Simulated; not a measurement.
Subject: the energy of the reaction as written. Reaction: 2 cell B → cell A. Negative: the products are lower in energy.

Cell A: a sheet of composition Bi4, 4 atoms, rectangular cell of 4.59 × 5.03 Å (23.1 Å²), symmetry Pmna, 3.0 Å thick under 16 Å of vacuum, in-plane vectors relaxed; planes from bottom to top: Bi2 × 2; a model cell; spin state with PBE: run without spin, k-point mesh 14×12×1.
```
CELL_PARAMETERS angstrom
      4.58838     0.00000     0.00000
      0.00000     5.02551     0.00000
      0.00000     0.00000    19.02400
ATOMIC_POSITIONS crystal
  Bi 0.00000 0.04152 0.57842
  Bi 0.50000 0.45848 0.57842
  Bi 0.50000 0.54152 0.42158
  Bi 0.00000 0.95848 0.42158
```

Cell B: a layer of Bi (R-3m), 2 atoms, hexagonal cell of 4.58 Å (18.2 Å²), symmetry P-3m1, 1.6 Å thick under 16 Å of vacuum, in-plane vectors held at the crystal's; planes from bottom to top: Bi × 2; all atoms within 0.5 Å of the crystal's sites, so no reconstruction; spin state with PBE: run without spin, k-point mesh 12×12×1.
```yaml
crystal:
  lattice:
    - [4.58057, 0.00000, 0.00000]
    - [-2.29028, 3.96689, 0.00000]
    - [0.00000, 0.00000, 17.64423]
  atoms:
    - { symbol: Bi, position: [0.66667, 0.33333, 0.45374] }
    - { symbol: Bi, position: [0.00000, 0.00000, 0.54626] }
```

All numbers come from an electronic-structure code, plane waves with PAW, its PAW set soft_1, cutoff 420 eV, 500 eV for r2SCAN. The structures are at rest with PBE, within the held lattices; other levels are single points on them. Neutral cells; Fermi-Dirac smearing of at most 0.10 eV in the solids, energies taken to zero width. The lattices are those relaxed with PBE, so at other levels the solids can be strained, which adds to the spread. A dispersion term (D3(BJ), or D4 for r2SCAN) was computed beside these levels and is taken off wherever the name lacks it. Cell B keeps the bulk crystal's in-plane lattice while cell A's is relaxed, so the value includes the strain energy of cell B and doesn't rank the two sheets when both are free to relax. Static lattices, no vibrational contributions. The runs are scalar-relativistic, without spin-orbit coupling. The cells' k-point meshes differ in density, so the last digit is unsettled. Cell A has symmetry Pmna and got no random move, so less symmetric positions, which may lie lower, weren't tried.

Task: Estimate the value that r2SCAN returns for this input.

Result: -0.20 eV, for 2 cell B → cell A.

Task: What do the other levels give, and how wide is the spread?

Result: 
| Level | value (eV) | less r2SCAN |
|---|---|---|
| PBE | -0.15 | 0.05 |

The two levels differ by 0.05 eV and agree on the sign.
